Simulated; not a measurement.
## Amorphous Si$_{30}$N$_{40}$Mo

Preparation: random packing, a CHGNet melt and quench, and a DFT relaxation. N atoms were pushed apart under 1.9 Å during the dynamics, to hinder bonds among them. The hot cell started wider than the set density and was brought back towards it in steps. It is the lowest in DFT energy of 2 quenches. It is a model cell: composition and starting density were chosen by hand, and all elements were melted together. No dispersion term was used.

Methods: PBE, scalar-relativistic without spin-orbit coupling; r2SCAN, scalar-relativistic without spin-orbit coupling; HSE06, scalar-relativistic without spin-orbit coupling. Geometry, pressure, stress and energy are those of the PBE run. Its sampling: a 2×2×2 Γ-centred mesh; Fermi-Dirac width 0.02 eV; no spin polarisation. Other functionals are single points at the zone centre (r2SCAN at 500 eV; exact exchange cut at the cell's faces), spin-polarised but with no starting moments set, so a magnetic state of the Mo centre may have been missed. The usual formal charges leave 6 electrons over, so the level spacing at the Fermi energy parts defect or band states and needn't be the band gap.

Number of atoms in the cell: 71
Density (volume relaxed, without dispersion): 3.09 g/cm^3
Volume per atom: 11.36 Å³
Pressure on a 2×2×2 Γ-centred mesh: 0.10 GPa
Largest force and stress component on that mesh (the relaxation ran on the zone centre alone): 0.17 eV/Å and 5.3 GPa
Energy relative to beta Si3N4 + bcc Mo (lowest mix at this level among the phases computed, not always the ambient ones): 0.372 eV/atom
Level spacing at the Fermi energy on a 2×2×2 Γ-centred mesh (PBE): 0.77 eV
Level spacing at the Fermi energy at the zone centre (PBE): 0.84 eV
Level spacing at the Fermi energy at the zone centre (r2SCAN): 1.06 eV
Level spacing at the Fermi energy at the zone centre (HSE06): 1.87 eV

Bonds are counted up to Si-Si 2.60 Å, Si-N 2.18 Å, Si-Mo 2.74 Å, N-N 1.70 Å, N-Mo 2.48 Å, Mo-Mo 3.04 Å. Two cations that share two anions don't count as bonded, nor two that share one unless they lie closer than Si-Si 2.38 Å, Si-Mo 2.66 Å, Mo-Mo 2.95 Å.

```json
{
  "Mean coordination of Si by anions": "3.93 (4 with 3, 24 with 4, 2 with 5); 3 close contacts or bonds to cations besides",
  "Mean coordination of N": "3.05 (1 with 2, 36 with 3, 3 with 4)",
  "Mean coordination of Mo by anions": "4.00 (1 with 4); 1 close contacts or bonds to cations besides",
  "Mean Si-N bond": "1.768 Å (spread 0.062 Å, 118 counted)",
  "Mean N-Mo bond": "2.072 Å (spread 0.030 Å, 4 counted)"
}
```

Its density started from a set value of 3.09 g/cm³. Cooling (nominally 380 K/ps over its main leg) ran many orders faster than in experiment, which tends to leave more defects and strain. Values belong to this one cell and scatter from quench to quench. The volume was free in the relaxation, at fixed shape. Stress components on the final sampling reach 5.3 GPa. On a 2×2×2 Γ-centred mesh force components of up to 0.17 eV/Å stay, since the relaxation ran on the zone centre alone.
